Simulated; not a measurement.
```
NiSi2
1.0
    0.00000     0.00000    -3.79706
   -1.95692     2.76751    -1.89853
    1.95692     2.76751    -1.89853
Ni Si
1 2
Direct
  0.00000   0.00000   0.00000
  0.24617   0.25383   0.25383
  0.75383   0.74617   0.74617
```

No spin polarisation.

Method: PBE/PAW, no SOC. k-mesh 15×15×15 (Γ-centred); smearing 0.05 eV (Fermi–Dirac).

### Question
What band gap does the calculation give?

### Answer
Zero.

### Question
What space group does the calculation give?

### Answer
Immm (No. 71).

### Question
Estimate the pressure (mean of the normal stresses, compression positive).

### Answer
-2.5 GPa.

A biaxial case was relaxed in a doubled cell and then solved in the primitive one. The cells carry an imposed strain or load. Stability against distortions was not tested. The final runs are not spin-polarised. The cell was made from NiSi₂ (space group Fm-3m, No. 225; non-magnetic) by this change: biaxial strain +1.66 %, plane normal [110], relaxed out of plane.
